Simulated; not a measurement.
Start of a relaxation of (GaSb)4/(InP)5 zinc blende (111) superlattice on GaSb:

```xyz
18
Lattice="4.3949 0.0000 0.0000 -2.1974 3.8061 0.0000 0.0000 0.0000 31.0067" Properties=species:S:1:pos:R:3 pbc="T T T"
Ga     0.0000     0.0000     0.0000
Sb     0.0000     0.0000     2.6901
Ga     0.0000     2.5374     3.5868
Sb     0.0000     2.5374     6.2769
Ga     2.1974     1.2687     7.1736
Sb     2.1974     1.2687     9.8637
Ga     0.0000     0.0000    10.7604
Sb     0.0000     0.0000    13.4505
In     0.0000     2.5374    14.3153
P      0.0000     2.5374    16.8143
In     2.1974     1.2687    17.6472
P      2.1974     1.2687    20.1462
In     0.0000     0.0000    20.9791
P      0.0000     0.0000    23.4781
In     0.0000     2.5374    24.3111
P      0.0000     2.5374    26.8100
In     2.1974     1.2687    27.6430
P      2.1974     1.2687    30.1419
```

Calculation: PBE (plane waves to 420 eV, PAW). Spin–orbit coupling is left out. Its k-point mesh 9×9×1, Fermi–Dirac width 0.01 eV.

Held fixed: cell quantities a, b, angles; free forces relaxed under 0.02 eV/Å.

Q: What does it relax into, and how much energy is released?

A: The energy falls by 0.396 eV, and the end has space group P3m1, which the start had and the run cannot lower.

```xyz
18
Lattice="4.3949 0.0000 0.0000 -2.1974 3.8061 0.0000 0.0000 0.0000 31.2582" Properties=species:S:1:pos:R:3 pbc="T T T"
Ga     0.0000     0.0000    -0.0804
Sb     0.0000     0.0000     2.6212
Ga     0.0000     2.5374     3.5026
Sb     0.0000     2.5374     6.1951
Ga     2.1974     1.2687     7.0893
Sb     2.1974     1.2687     9.7805
Ga     0.0000     0.0000    10.6771
Sb     0.0000     0.0000    13.3527
In     0.0000     2.5374    14.5049
P      0.0000     2.5374    17.0715
In     2.1974     1.2687    17.8593
P      2.1974     1.2687    20.4416
In     0.0000     0.0000    21.2271
P      0.0000     0.0000    23.8096
In     0.0000     2.5374    24.5921
P      0.0000     2.5374    27.1754
In     2.1974     1.2687    27.9555
P      2.1974     1.2687    30.5518
```
